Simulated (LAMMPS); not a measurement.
Atomistic model of a symmetric tilt boundary about [001] in Ta (bcc), boundary plane (520) of one grain on (5-20) of the other.

Computed with classical force field (static), pair style eam/alloy, file CuTa.eam.alloy; code LAMMPS.

```json
{
  "boundary energy (lowest found)": "1.47 J/m²",
  "excess_volume": "0.11 Å",
  "Σ": "29",
  "rotation_about_the_axis": "43.60 °",
  "disorientation (full cubic symmetry)": "43.60 °",
  "largest_excess_energy_of_an_atom": "0.72 eV",
  "lattice constant at 0 K": "3.303 Å",
  "cost": "about 40 core-seconds (a rough figure)"
}
```

Potential: file CuTa.eam.alloy of the LAMMPS distribution; its header cites X. W. Zhou, R. A. Johnson,  H. N. G. Wadley, Phys. Rev. B, 69, 144113 (2004).
